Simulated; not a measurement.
# Length of the bonds of Ge (Å) in related cells

A. Ge (diamond, Fd-3m)
B. GeO2 (rutile, P4₂/mnm)

Computed with an electronic-structure code (plane waves, PAW), its PAW set soft_1. Each column's cells are at rest at that level. No structure search was made; lower ones may exist. Atoms count as bonded under 1.18 times the sum of their covalent radii (1.35 for H and a metal); two metal atoms count in their first shell alone, and not where both have two or more other neighbours. Mean, with the range where bonds differ.

```json
[
 {"system": "A", "PBE": "2.495"},
 {"system": "B", "PBE": "1.916 (1.900 to 1.949)"}
]
```

With PBE the value of A exceeds that of B by 0.579 Å.

The program is a code for electronic structure.
